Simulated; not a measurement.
# F on the unreconstructed (110) surface of CoAl (top plane Al + Co), one in a 1x1 cell, started at the site 'hollow Al-Al-Co'

Calculation: PBE (plane waves to 420 eV, PAW).

Model: 9-atom slab, 6.2 Å thick at the start under the adsorbate (thin: gaps and levels are the slab's own), 10x8x1 mesh, Fermi-Dirac 0.1 eV, dipole correction, 4 atoms held, the rest relaxed; held to the start's symmetry, so lower structures may exist; no spin, no spin-orbit, no U, no dispersion correction.

| Property | Value |
|---|---|
| adsorption energy against ½ F2(g) | -3.56 eV |
| work function of the top face | 5.12 eV |
| change of the work function | 0.28 eV |
| shift of the top vacuum level against the same slab when clean | 0.27 eV |
| energy released by relaxation | 0.54 eV |
| height of the binding atom over the mean of the top host atoms | 1.405 Å |
| nearest host atoms of the binding atom | Al at 2.00 Å, Co at 2.12 Å, Co at 3.47 Å |
| host atoms bonded to the adsorbate at the end | Al + Co (the Al twice, through its periodic image) |
| largest move of a host atom | 0.20 Å |
| cost | roughly 2.7 core-minutes |

Negative values mean binding.
